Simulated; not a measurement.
We look at the energy of the reaction between neutral defects in SiC (4H, P6₃mc). Reaction: cell B + Si (diamond) → cell A. A negative value means that the right-hand side lies lower.

Cell A: a supercell of 72 sites of SiC (4H, P6₃mc) with Pt off the lattice sites (3 C at 1.99–2.20 Å and 5 Si at 2.12–2.54 Å); spin state with PBE: run without spin, k-point mesh 3×3×2.
```yaml
crystal:
  lattice:
    - [9.28236, 0.00000, 0.00000]
    - [-4.64118, 8.03876, 0.00000]
    - [0.00000, 0.00000, 10.12934]
  atoms:
    - { symbol: Si, position: [0.22146, 0.10918, 0.93874] }
    - { symbol: Si, position: [0.10989, 0.22244, 0.44105] }
    - { symbol: Si, position: [0.00029, 0.99969, 0.68895] }
    - { symbol: Si, position: [0.00148, 0.99851, 0.19089] }
    - { symbol: C, position: [0.22181, 0.11041, 0.75178] }
    - { symbol: C, position: [0.10130, 0.21931, 0.25350] }
    - { symbol: C, position: [0.00030, 0.99968, 0.50140] }
    - { symbol: C, position: [0.00034, 0.99964, 0.00304] }
    - { symbol: Si, position: [0.22209, 0.44544, 0.93857] }
    - { symbol: Si, position: [0.11095, 0.55643, 0.44040] }
    - { symbol: Si, position: [0.00034, 0.33354, 0.68863] }
    - { symbol: Si, position: [0.00269, 0.33536, 0.18949] }
    - { symbol: C, position: [0.22151, 0.44525, 0.75215] }
    - { symbol: C, position: [0.11118, 0.55576, 0.25189] }
    - { symbol: C, position: [0.99909, 0.33371, 0.50200] }
    - { symbol: C, position: [0.00059, 0.33320, 0.00195] }
    - { symbol: Si, position: [0.22266, 0.77732, 0.93896] }
    - { symbol: Si, position: [0.11187, 0.88811, 0.43812] }
    - { symbol: Si, position: [0.00252, 0.66825, 0.69107] }
    - { symbol: Si, position: [0.00637, 0.66971, 0.18691] }
    - { symbol: C, position: [0.22256, 0.77742, 0.75391] }
    - { symbol: C, position: [0.11329, 0.88669, 0.24968] }
    - { symbol: C, position: [0.00472, 0.66946, 0.50678] }
    - { symbol: C, position: [0.00095, 0.66620, 0.00000] }
    - { symbol: Si, position: [0.55373, 0.10565, 0.93433] }
    - { symbol: Si, position: [0.43359, 0.21441, 0.44621] }
    - { symbol: Si, position: [0.33173, 0.99746, 0.69107] }
    - { symbol: Si, position: [0.33028, 0.99362, 0.18691] }
    - { symbol: C, position: [0.55470, 0.10939, 0.74903] }
    - { symbol: C, position: [0.39394, 0.18896, 0.26231] }
    - { symbol: C, position: [0.33052, 0.99527, 0.50678] }
    - { symbol: C, position: [0.33379, 0.99903, 0.00000] }
    - { symbol: Si, position: [0.55557, 0.44441, 0.94189] }
    - { symbol: Si, position: [0.44162, 0.55837, 0.44416] }
    - { symbol: Si, position: [0.33231, 0.33370, 0.69198] }
    - { symbol: Si, position: [0.30930, 0.32408, 0.18428] }
    - { symbol: C, position: [0.55532, 0.44467, 0.75358] }
    - { symbol: C, position: [0.43595, 0.56404, 0.25625] }
    - { symbol: C, position: [0.32989, 0.33423, 0.50656] }
    - { symbol: C, position: [0.33046, 0.33176, 0.99996] }
    - { symbol: Si, position: [0.55454, 0.77789, 0.93857] }
    - { symbol: Si, position: [0.44355, 0.88903, 0.44040] }
    - { symbol: Si, position: [0.33253, 0.66746, 0.69080] }
    - { symbol: Si, position: [0.33139, 0.66859, 0.18977] }
    - { symbol: C, position: [0.55473, 0.77847, 0.75215] }
    - { symbol: C, position: [0.44422, 0.88880, 0.25189] }
    - { symbol: C, position: [0.33159, 0.66839, 0.50512] }
    - { symbol: C, position: [0.33326, 0.66672, 0.00251] }
    - { symbol: Si, position: [0.88948, 0.11050, 0.93925] }
    - { symbol: Si, position: [0.77657, 0.22341, 0.44165] }
    - { symbol: Si, position: [0.66644, 0.99964, 0.68863] }
    - { symbol: Si, position: [0.66462, 0.99730, 0.18949] }
    - { symbol: C, position: [0.88894, 0.11104, 0.75107] }
    - { symbol: C, position: [0.78549, 0.21449, 0.25358] }
    - { symbol: C, position: [0.66628, 0.00089, 0.50200] }
    - { symbol: C, position: [0.66678, 0.99940, 0.00195] }
    - { symbol: Si, position: [0.89434, 0.44625, 0.93433] }
    - { symbol: Si, position: [0.78557, 0.56640, 0.44621] }
    - { symbol: Si, position: [0.66657, 0.33342, 0.69001] }
    - { symbol: Si, position: [0.69002, 0.30996, 0.16599] }
    - { symbol: C, position: [0.89060, 0.44528, 0.74903] }
    - { symbol: C, position: [0.81102, 0.60605, 0.26231] }
    - { symbol: C, position: [0.66576, 0.33422, 0.50299] }
    - { symbol: C, position: [0.67079, 0.32919, 0.98885] }
    - { symbol: Si, position: [0.89080, 0.77853, 0.93874] }
    - { symbol: Si, position: [0.77754, 0.89010, 0.44105] }
    - { symbol: Si, position: [0.66628, 0.66768, 0.69198] }
    - { symbol: Si, position: [0.67591, 0.69068, 0.18428] }
    - { symbol: C, position: [0.88957, 0.77818, 0.75178] }
    - { symbol: C, position: [0.78068, 0.89868, 0.25350] }
    - { symbol: C, position: [0.66575, 0.67010, 0.50656] }
    - { symbol: C, position: [0.66823, 0.66953, 0.99996] }
    - { symbol: Pt, position: [0.57292, 0.42707, 0.26295] }
```

Cell B: a supercell of 72 sites of SiC (4H, P6₃mc) with Pt on a Si site (4 C at 2.06–2.08 Å); spin state with PBE: parallel moments, net moment 1.9 μB a cell, k-point mesh 3×3×2.
```xyz
72
Lattice="9.2824 0.0000 0.0000 -4.6412 8.0388 0.0000 0.0000 0.0000 10.1293" Properties=species:S:1:pos:R:3 pbc="T T T"
Si     1.5471     0.8813     9.5032
Si    -0.0141     1.7777     4.4254
Si     0.0013    -0.0007     6.9678
Si     0.0002    -0.0001     1.9039
C      1.5471     0.8760     7.6112
C     -0.0008     1.7845     2.5270
C      0.0024    -0.0014     5.0697
C     -0.0015     0.0009     0.0102
Si    -0.0030     3.5711     9.4991
Si    -1.5616     4.4581     4.4254
Si    -1.5478     2.6792     6.9644
Si    -1.5471     2.6796     1.9006
C     -0.0029     3.5711     7.5963
C     -1.5491     4.4662     2.5270
C     -1.5497     2.6781     5.0668
C     -1.5481     2.6790     0.0033
Si    -1.5574     6.2583     9.5032
Si    -3.0941     7.1456     4.4322
Si    -3.0941     5.3606     6.9678
Si    -3.0941     5.3594     1.9039
C     -1.5620     6.2610     7.6112
C     -3.0941     7.1456     2.5291
C     -3.0941     5.3619     5.0697
C     -3.0941     5.3575     0.0102
Si     4.6404     0.8927     9.4986
Si     3.1082     1.7777     4.4254
Si     3.0929    -0.0007     6.9678
Si     3.0940    -0.0001     1.9039
C      4.6402     0.8927     7.5931
C      3.0949     1.7845     2.5270
C      3.0917    -0.0014     5.0697
C      3.0956     0.0009     0.0102
Si     3.0971     3.5711     9.4991
Pt     1.5471     4.4660     4.4724
Si     1.5471     2.6678     6.9957
Si     1.5471     2.6623     1.8862
C      3.0971     3.5711     7.5963
C      1.5471     4.4660     2.3883
C      1.5471     2.5164     5.1227
C      1.5471     2.6712    -0.0110
Si     1.5471     6.2558     9.4991
Si    -0.0005     7.1621     4.4254
Si    -0.0102     5.3650     6.9957
Si    -0.0149     5.3678     1.8862
C      1.5471     6.2558     7.5963
C     -0.0012     7.1472     2.5270
C     -0.1414     5.4408     5.1227
C     -0.0073     5.3634    -0.0110
Si     7.7361     0.8927     9.4986
Si     6.1882     1.7864     4.4340
Si     6.1882     0.0008     6.9644
Si     6.1882     0.0000     1.9006
C      7.7362     0.8927     7.5931
C      6.1882     1.7864     2.5293
C      6.1882     0.0030     5.0668
C      6.1882     0.0013     0.0033
Si     6.1882     3.5737     9.4986
Si     4.6557     4.4581     4.4254
Si     4.6419     2.6792     6.9644
Si     4.6412     2.6796     1.9006
C      6.1882     3.5739     7.5931
C      4.6432     4.4662     2.5270
C      4.6438     2.6781     5.0668
C      4.6423     2.6790     0.0033
Si     4.6515     6.2583     9.5032
Si     3.0946     7.1621     4.4254
Si     3.1043     5.3650     6.9957
Si     3.1091     5.3678     1.8862
C      4.6561     6.2610     7.6112
C      3.0954     7.1472     2.5270
C      3.2355     5.4408     5.1227
C      3.1014     5.3634    -0.0110
```

Reference: Si (diamond, Fd-3m), 2 atoms in the cell, k-point mesh 10×10×10 on the run's own vectors. Conventional cell: a = b = c = 5.470 Å, α = β = γ = 90.00°.

Computed with an electronic-structure code (plane waves, PAW), the program's default PAW set, cutoff 420 eV, 500 eV for r2SCAN. The structures are at rest with PBE, within the held lattices; other levels are single points on them. Neutral cells; Fermi-Dirac smearing of at most 0.05 eV in the solids, energies taken to zero width. The lattices are those relaxed with PBE, so at other levels the solids can be strained, which adds to the spread. Larger cells are relaxed from a start prepared with the learned potential CHGNet, on a coarser mesh till forces fall under 0.03 eV/Å, which some starts already meet. A dispersion term (D3(BJ), or D4 for r2SCAN) was computed beside these levels and is taken off wherever the name lacks it. Static lattices, no vibrational contributions. Cells are local rest points, mostly with their start's symmetry. Spin-orbit coupling is left out. No search over spin orders was made beyond those shown. No correction for cell size. Cell A has symmetry Cm within 0.02 Å and got no random move, so less symmetric positions, which may lie lower, weren't tried.

**Question.** What is the computed value (PBE)?

**Answer.** 3.48 eV, for cell B + Si (diamond) → cell A.

**Question.** How does the value move with the functional?

**Answer.** 
| Level | value (eV) | less PBE |
|---|---|---|
| r2SCAN | 3.40 | -0.08 |

The levels shown span 0.08 eV, from r2SCAN (3.40) to PBE (3.48).

The program is a first-principles code.
